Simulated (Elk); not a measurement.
# Short convergence ladders for LiI (I4mm, 2 atoms in the cell)

```
CELL_PARAMETERS angstrom
      0.00000     3.02505     3.02505
      3.02505     0.00000     3.02505
      3.02505     3.02505     0.00000
ATOMIC_POSITIONS crystal
  Li 0.00826 0.00826 0.99174
  I  0.50000 0.50000 0.50000
```

Base method: Elk with PBE, all-electron FP-LAPW, Elk's shipped species files, APW+lo basis with extra local orbitals.

Base settings: xctype = 20; rgkmax = 8; swidth = 0.00183747 Ha; ngridk = 3 3 3; gmaxvr = 14 1/bohr; nxlo = 2; lorbcnd = true; lmaxi = 3; maxscl = 100.

Core times come from one kind of shared machine, to one figure; runs under 30 s give none.

**Shifted k-point meshes**

In this ladder: vkloff = 0.5 0.5 0.5.

Shifted meshes do not hold Γ, so a gap read on them misses any band edge there.

Only quantities that move along the ladder and can be compared are tabulated.

| ngridk | free energy less the last step's (meV/atom) | gap on the mesh (eV) | core time / last (rough) |
|---|---|---|---|
| 2 2 2 | 3.58 | 5.093 | – |
| 3 3 3 | 0.31 | 4.632 | 0.06 |
| 4 4 4 | 0.03 | 4.588 | 0.09 |
| 5 5 5 | 0.00 | 4.484 | 0.2 |
| 6 6 6 | -0.03 | 4.411 | 0.2 |
| 7 7 7 | -0.04 | 4.341 | 0.3 |
| 8 8 8 | -0.01 | 4.295 | 0.4 |
| 9 9 9 | 0.00 | 4.263 | 1 |

Coarsest ngridk that holds the free energy within 0.5 meV/atom of the last step, with all finer ones: 3 3 3, at about 0.06 of the last step's time; the step before is off by 3.6 meV/atom.

**The SCF threshold**

Moved along: epsengy.

The mesh stays at the base's, so the ladder's end is converged at best in this setting alone.

Only quantities that move along the ladder and can be compared are tabulated; the gap is left out on so coarse a mesh.

| epspot | free energy less the last step's (meV/atom) |
|---|---|
| 3.7e-05 Ha | -0.94 |
| 3.7e-06 Ha | -0.14 |
| 3.7e-07 Ha | -0.02 |
| 3.7e-08 Ha | 0.00 |
| 3.7e-09 Ha | 0.00 |

Coarsest epspot that holds the free energy within 0.5 meV/atom of the last step, with all finer ones: 3.7e-06 Ha; the step before is off by 0.94 meV/atom.

On the base run: the starting cell has typed, rounded lattice constants, without a prior relaxation at this level. Its lattice was rescaled by up to half a per cent. One atom was moved a little off its site on purpose. Spin-orbit coupling is off. Values depend on the basis (sphere radii, cutoffs, local orbitals), which need not be converged.

Left out of this page: 5 runs of the series failed or unconverged.
